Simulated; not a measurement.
Consider Ge in the diamond structure (space group Fd-3m, No. 227; a = 5.700 Å).

Level of theory: PBE-D3(BJ), without spin-orbit coupling.

One change was made to it. Results:

```tsv
quantity	base	after
electron mass (principal values)	–	0.081, 0.081, 1.7 mₑ
valley order (the lowest conduction-band minima on the path, energy above the VBM, named in the base's zone)	–	L along ⟨111⟩ 0.41 eV; a point along ⟨100⟩, 0.88 Å⁻¹ from Γ 0.46 eV; Γ 0.70 eV
volume per atom	23.15 Å³	21.08 Å³
```

Problem. Name the change that was made.
(A) P = 7.5 GPa
(B) P = 5 GPa
(C) P = −2 GPa

Solution. A, P = 7.5 GPa. For comparison, the volume per atom in the other runs: P = −2 GPa gives 23.96 Å³; P = 5 GPa gives 21.65 Å³.

Masses are band curvatures over ±0.01 Å⁻¹ around the edge. Relaxations can't break the symmetry they start with, and stability was not tested. The base started in C2/m and relaxed to Fd-3m at this level.
